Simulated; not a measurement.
Consider Li2Se in the anti-fluorite structure (space group Fm-3m, No. 225; a = 5.945 Å). Axes: x, y, z lie along the cube axes.

Computed with plane-wave PAW DFT at the PBEsol level (unnamed code 420 eV), without spin-orbit coupling.

Strains are applied to the cell and any free atomic positions relax.

One change was made to it. Results:

```tsv
quantity	base	after
band gap	2.82 eV	2.70 eV
valence-band top at Γ (three highest levels, from the VBM)	0.00, 0.00, 0.00 eV	0.00, -0.07, -0.07 eV
```

### Question
Which of these changes matches the shifts?
A. uniaxial strain ε_zz = −2.00 %
B. uniaxial strain ε_zz = +0.50 %
C. uniaxial strain ε_zz = −0.50 %

### Answer
A, uniaxial strain ε_zz = −2.00 %. For comparison, the band gap in the other runs: uniaxial strain ε_zz = +0.50 % gives 2.81 eV; uniaxial strain ε_zz = −0.50 % gives 2.79 eV.

Stability against distortions was not tested.
